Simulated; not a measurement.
Start of a relaxation of (GaAs)10/(InAs)6 zinc blende (110) superlattice on GaAs (the substrate's cell is 0.1 % off cubic on its mesh, so the two in-plane strains differ):

```xyz
32
Lattice="4.0642 0.0000 0.0000 0.0000 5.7418 0.0000 0.0000 0.0000 34.0994" Properties=species:S:1:pos:R:3 pbc="T T T"
Ga     0.0000     0.0000     0.0000
As     2.0321     1.4354     0.0000
Ga     2.0321     2.8709     2.0321
As     0.0000     4.3063     2.0321
Ga     0.0000     0.0000     4.0642
As     2.0321     1.4354     4.0642
Ga     2.0321     2.8709     6.0963
As     0.0000     4.3063     6.0963
Ga     0.0000     0.0000     8.1283
As     2.0321     1.4354     8.1283
Ga     2.0321     2.8709    10.1604
As     0.0000     4.3063    10.1604
Ga     0.0000     0.0000    12.1925
As     2.0321     1.4354    12.1925
Ga     2.0321     2.8709    14.2246
As     0.0000     4.3063    14.2246
Ga     0.0000     0.0000    16.2567
As     2.0321     1.4354    16.2567
Ga     2.0321     2.8709    18.2888
As     0.0000     4.3063    18.2888
In     0.0000     0.0000    20.4530
As     2.0321     1.4354    20.4530
In     2.0321     2.8709    22.7495
As     0.0000     4.3063    22.7495
In     0.0000     0.0000    25.0459
As     2.0321     1.4354    25.0459
In     2.0321     2.8709    27.3423
As     0.0000     4.3063    27.3423
In     0.0000     0.0000    29.6388
As     2.0321     1.4354    29.6388
In     2.0321     2.8709    31.9352
As     0.0000     4.3063    31.9352
```

All values below come from PBE (plane waves to 420 eV, PAW). Spin–orbit coupling is left out. Its k-point mesh 8×6×1, Fermi–Dirac width 0.01 eV.

Held fixed: cell quantities a, b, angles; free forces relaxed under 0.02 eV/Å.

What does it relax into, and how much energy is released?

The energy falls by 0.752 eV, and the end has space group Pmn2_1, which the start had and the run cannot lower.

```xyz
32
Lattice="4.0642 0.0000 0.0000 0.0000 5.7418 0.0000 0.0000 0.0000 34.2138" Properties=species:S:1:pos:R:3 pbc="T T T"
Ga     0.0000    -0.0290     0.0432
As     2.0321     1.3714     0.0725
Ga     2.0321     2.8274     2.0783
As     0.0000     4.2516     2.0554
Ga     0.0000    -0.0479     4.0888
As     2.0321     1.3851     4.1016
Ga     2.0321     2.8213     6.1322
As     0.0000     4.2564     6.1222
Ga     0.0000    -0.0502     8.1555
As     2.0321     1.3849     8.1624
Ga     2.0321     2.8207    10.1946
As     0.0000     4.2557    10.1877
Ga     0.0000    -0.0495    12.2179
As     2.0321     1.3855    12.2279
Ga     2.0321     2.8230    14.2613
As     0.0000     4.2560    14.2485
Ga     0.0000    -0.0435    16.2718
As     2.0321     1.3807    16.2947
Ga     2.0321     2.8419    18.3069
As     0.0000     4.2423    18.2776
In     0.0000    -0.0206    20.4763
As     2.0321     1.5952    20.4449
In     2.0321     2.8740    22.7713
As     0.0000     4.4772    22.8140
In     0.0000     0.0062    25.1384
As     2.0321     1.6059    25.1036
In     2.0321     2.8771    27.4255
As     0.0000     4.4768    27.4603
In     0.0000     0.0031    29.7926
As     2.0321     1.6063    29.7499
In     2.0321     2.8502    32.0877
As     0.0000     4.4661    32.1190
```
